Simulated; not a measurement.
Magnetic orders in SrCrO3

The parent structure is SrCrO$_{3}$ in the cubic perovskite structure (space group Pm-3m, No. 221; ferromagnetic; a cell from a computed database, its experimental status unchecked).

```xyz
5
Lattice="3.7887 0.0000 0.0000 0.0000 3.7887 0.0000 0.0000 0.0000 3.7887" Properties=species:S:1:pos:R:3 pbc="T T T"
Sr     1.8943     1.8943     1.8943
Cr     0.0000     0.0000     0.0000
O      1.8943     0.0000     0.0000
O      0.0000     1.8943     0.0000
O      0.0000     0.0000     1.8943
```

Each order is relaxed in cell and atoms; arrows give the starting signs on the magnetic atoms.

Calculations: PBEsol (PAW; 420 eV plane waves; scalar-relativistic without spin-orbit coupling).

Notes on the quantities. energy relative to the base: σ→0; to 0.01 eV only: unlike meshes or grids.

| change | energy relative to the base | volume per atom | largest site moment |
|---|---|---|---|
| base | 0.00 eV/atom | 10.88 Å³ | 1.43 μB |
| ↑↓ start, q = (0, 1/2, 1/2), 10 atoms | -0.03 eV/atom | 10.81 Å³ | 1.32 μB |
| ↑↓ start, q = (1/2, 1/2, 1/2), 10 atoms | -0.03 eV/atom | 10.80 Å³ | 1.30 μB |
| ↑↓ start, q = (0, 0, 1/2), 10 atoms | -0.02 eV/atom | 10.82 Å³ | 1.34 μB |
| non-magnetic | +0.01 eV/atom | 10.67 Å³ | – |

The magnetic state is the one reached from the starting moments; the real material's order can differ, and small cells can't hold many antiferromagnetic ones. Whether these cells are dynamically stable was not tested. No Hubbard U is applied, and correlation can decide whether such a compound is a metal. Spin-polarised in the final run: ↑↓ start, q = (0, 1/2, 1/2), 10 atoms, base, ↑↓ start, q = (1/2, 1/2, 1/2), 10 atoms and ↑↓ start, q = (0, 0, 1/2), 10 atoms; the other runs are not. Many cubic perovskites are stable only at high temperature; tilts and polar distortions were not tested.
